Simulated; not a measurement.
Input:

```
PbTe
1.0
   -0.00443     3.25629     3.34694
    3.32083    -0.01412     3.35663
    3.31246     3.25760    -0.00575
Te Pb
1 1
Direct
  0.00000   0.00000   0.00000
  0.50000   0.50000   0.50000
```

No spin polarisation.

All numbers come from PBE (plane waves to 420 eV, PAW, scalar-relativistic without spin-orbit coupling), earlier PAW set. Γ-centred 9×9×9 mesh, Fermi–Dirac width 0.05 eV.

**Question.** Estimate the band gap.

**Answer.** 0.82 eV.

**Question.** What is the computed pressure (mean of the normal stresses, compression positive)?

**Answer.** -0.85 GPa.

**Question.** Predict the gap character.

**Answer.** Indirect, Z → R.

With Pb and Te present, leaving out spin-orbit coupling can change the band edges. The cells carry an imposed strain or load. Stability against distortions was not tested. The cell was made from PbTe in the rock salt structure (space group Fm-3m, No. 225) by this change: strain tensor (xx, yy, zz, yz, xz, xy) = (+1.04, −0.63, +2.13, −0.24, +0.06, −0.20) %.

The program is an electronic-structure code.
